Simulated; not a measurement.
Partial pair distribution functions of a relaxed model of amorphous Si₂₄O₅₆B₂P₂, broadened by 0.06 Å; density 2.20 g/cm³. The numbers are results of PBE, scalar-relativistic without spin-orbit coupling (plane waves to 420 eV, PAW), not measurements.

It comes from a melt-quench run on a machine-learned potential (CHGNet), relaxed afterwards by DFT. O atoms were pushed apart under 1.9 Å during the dynamics, to hinder bonds among them. The hot cell started wider than the set density and was brought back towards it in steps. It is the lowest in DFT energy of 2 quenches. It is a model cell: composition and starting density were chosen by hand, and all elements were melted together. No dispersion term was used. Its density started from a set value of 2.20 and ended at 2.20 g/cm³. The quench (nominally 400 K/ps over its main leg) was far faster than any real one, so the model tends to hold more defects than a real film. One small periodic cell is one sample of the glass; other quenches scatter about these values. The volume was held where the preparation left it, at a PBE pressure of 0.7 GPa. Stress components on the final sampling reach 1.9 GPa.

```json
[
 {"r (Å)": "1.25", "g Si-O": "0.00", "g O-P": "0.00", "g Si-Si": "0.00", "g O-O": "0.00"},
 {"r (Å)": "1.35", "g Si-O": "0.00", "g O-P": "0.55", "g Si-Si": "0.00", "g O-O": "0.00"},
 {"r (Å)": "1.45", "g Si-O": "0.31", "g O-P": "7.84", "g Si-Si": "0.00", "g O-O": "0.00"},
 {"r (Å)": "1.55", "g Si-O": "7.03", "g O-P": "16.52", "g Si-Si": "0.00", "g O-O": "0.00"},
 {"r (Å)": "1.65", "g Si-O": "15.91", "g O-P": "4.93", "g Si-Si": "0.00", "g O-O": "0.00"},
 {"r (Å)": "1.75", "g Si-O": "3.26", "g O-P": "0.15", "g Si-Si": "0.00", "g O-O": "0.00"},
 {"r (Å)": "1.85", "g Si-O": "0.07", "g O-P": "0.00", "g Si-Si": "0.00", "g O-O": "0.00"},
 {"r (Å)": "1.95", "g Si-O": "0.00", "g O-P": "0.00", "g Si-Si": "0.00", "g O-O": "0.00"},
 {"r (Å)": "2.05", "g Si-O": "0.00", "g O-P": "0.00", "g Si-Si": "0.00", "g O-O": "0.00"},
 {"r (Å)": "2.15", "g Si-O": "0.00", "g O-P": "0.00", "g Si-Si": "0.00", "g O-O": "0.00"},
 {"r (Å)": "2.25", "g Si-O": "0.00", "g O-P": "0.00", "g Si-Si": "0.15", "g O-O": "0.03"},
 {"r (Å)": "2.35", "g Si-O": "0.00", "g O-P": "0.00", "g Si-Si": "0.41", "g O-O": "0.31"},
 {"r (Å)": "2.45", "g Si-O": "0.00", "g O-P": "0.00", "g Si-Si": "0.07", "g O-O": "1.00"},
 {"r (Å)": "2.55", "g Si-O": "0.00", "g O-P": "0.00", "g Si-Si": "0.00", "g O-O": "3.23"},
 {"r (Å)": "2.65", "g Si-O": "0.00", "g O-P": "0.00", "g Si-Si": "0.02", "g O-O": "5.32"},
 {"r (Å)": "2.75", "g Si-O": "0.04", "g O-P": "0.00", "g Si-Si": "0.38", "g O-O": "3.55"},
 {"r (Å)": "2.85", "g Si-O": "0.06", "g O-P": "0.00", "g Si-Si": "2.37", "g O-O": "1.37"},
 {"r (Å)": "2.95", "g Si-O": "0.12", "g O-P": "0.00", "g Si-Si": "5.40", "g O-O": "0.55"},
 {"r (Å)": "3.05", "g Si-O": "0.35", "g O-P": "0.01", "g Si-Si": "3.96", "g O-O": "0.24"},
 {"r (Å)": "3.15", "g Si-O": "0.63", "g O-P": "0.46", "g Si-Si": "2.30", "g O-O": "0.44"},
 {"r (Å)": "3.25", "g Si-O": "0.90", "g O-P": "1.78", "g Si-Si": "0.82", "g O-O": "0.77"},
 {"r (Å)": "3.35", "g Si-O": "0.91", "g O-P": "1.49", "g Si-Si": "0.05", "g O-O": "0.69"},
 {"r (Å)": "3.45", "g Si-O": "0.91", "g O-P": "1.75", "g Si-Si": "0.00", "g O-O": "0.63"},
 {"r (Å)": "3.55", "g Si-O": "1.36", "g O-P": "1.78", "g Si-Si": "0.00", "g O-O": "0.62"},
 {"r (Å)": "3.65", "g Si-O": "1.37", "g O-P": "1.26", "g Si-Si": "0.02", "g O-O": "0.63"},
 {"r (Å)": "3.75", "g Si-O": "1.25", "g O-P": "1.02", "g Si-Si": "0.14", "g O-O": "0.61"},
 {"r (Å)": "3.85", "g Si-O": "1.46", "g O-P": "1.75", "g Si-Si": "0.08", "g O-O": "0.51"},
 {"r (Å)": "3.95", "g Si-O": "1.48", "g O-P": "2.32", "g Si-Si": "0.09", "g O-O": "0.54"},
 {"r (Å)": "4.05", "g Si-O": "1.46", "g O-P": "1.91", "g Si-Si": "0.40", "g O-O": "0.76"},
 {"r (Å)": "4.15", "g Si-O": "1.92", "g O-P": "1.62", "g Si-Si": "0.45", "g O-O": "0.78"},
 {"r (Å)": "4.25", "g Si-O": "1.67", "g O-P": "0.73", "g Si-Si": "0.82", "g O-O": "0.90"},
 {"r (Å)": "4.35", "g Si-O": "1.20", "g O-P": "0.43", "g Si-Si": "1.26", "g O-O": "0.82"},
 {"r (Å)": "4.45", "g Si-O": "0.76", "g O-P": "0.25", "g Si-Si": "1.23", "g O-O": "1.03"},
 {"r (Å)": "4.55", "g Si-O": "0.74", "g O-P": "0.21", "g Si-Si": "1.17", "g O-O": "1.10"},
 {"r (Å)": "4.65", "g Si-O": "0.67", "g O-P": "0.24", "g Si-Si": "0.98", "g O-O": "1.24"},
 {"r (Å)": "4.75", "g Si-O": "0.64", "g O-P": "0.41", "g Si-Si": "0.75", "g O-O": "1.27"},
 {"r (Å)": "4.85", "g Si-O": "0.74", "g O-P": "0.91", "g Si-Si": "0.78", "g O-O": "1.48"},
 {"r (Å)": "4.95", "g Si-O": "0.77", "g O-P": "1.23", "g Si-Si": "1.65", "g O-O": "1.43"},
 {"r (Å)": "5.05", "g Si-O": "0.83", "g O-P": "1.36", "g Si-Si": "1.63", "g O-O": "1.29"},
 {"r (Å)": "5.15", "g Si-O": "0.79", "g O-P": "1.20", "g Si-Si": "1.38", "g O-O": "1.26"},
 {"r (Å)": "5.25", "g Si-O": "0.73", "g O-P": "0.79", "g Si-Si": "1.46", "g O-O": "1.12"},
 {"r (Å)": "5.35", "g Si-O": "0.72", "g O-P": "0.70", "g Si-Si": "1.40", "g O-O": "1.03"}
]
```

Within 1.90 Å each Si has 4.00 O neighbours on average.
